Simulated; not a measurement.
zinc blende AlAs, (111) cell, strained to GaP (held in plane at the lattice of GaP): strain -3.88 and -3.88 % in plane, +2.02 % along the normal after relaxing.

```yaml
crystal:
  lattice:
    - [3.89351, 0.00000, 0.00000]
    - [-1.94675, 3.37188, 0.00000]
    - [0.00000, 0.00000, 10.12226]
  atoms:
    - { symbol: Al, position: [0.00000, 0.00000, 0.00299] }
    - { symbol: As, position: [0.00000, 0.00000, 0.24701] }
    - { symbol: Al, position: [0.33333, 0.66667, 0.33632] }
    - { symbol: As, position: [0.33333, 0.66667, 0.58035] }
    - { symbol: Al, position: [0.66667, 0.33333, 0.66965] }
    - { symbol: As, position: [0.66667, 0.33333, 0.91368] }
```

Levels used, each named beside its values: PBE (plane waves to 420 eV, PAW); PBE with spin-orbit coupling (plane waves to 420 eV, PAW); HSE06 (plane waves to 420 eV, PAW). Geometries and values that name no level are of the first. Values not marked SOC have no spin–orbit coupling; PBE gaps are too small against experiment. Its k-point mesh 9×9×3, Fermi–Dirac width 0.01 eV. HSE06 ran on meshes of its own (6×6×2); its edges and gaps are taken over the mesh and over extra points off it, mostly where PBE has its edges.

All levels ran on one geometry.

```csv
level,mesh,gap (eV),valence edge over the mean potential (eV),conduction edge (eV)
PBE,9×9×3,1.11,1.60,2.71
HSE06,6×6×2,___,___,___
PBE+SOC,9×9×3,1.01,1.70,2.71
```

Problem. Fill in the missing entries.

Solution. 
- HSE06, gap (eV): 1.73
- HSE06, valence edge over the mean potential (eV): 1.16
- HSE06, conduction edge (eV): 2.89
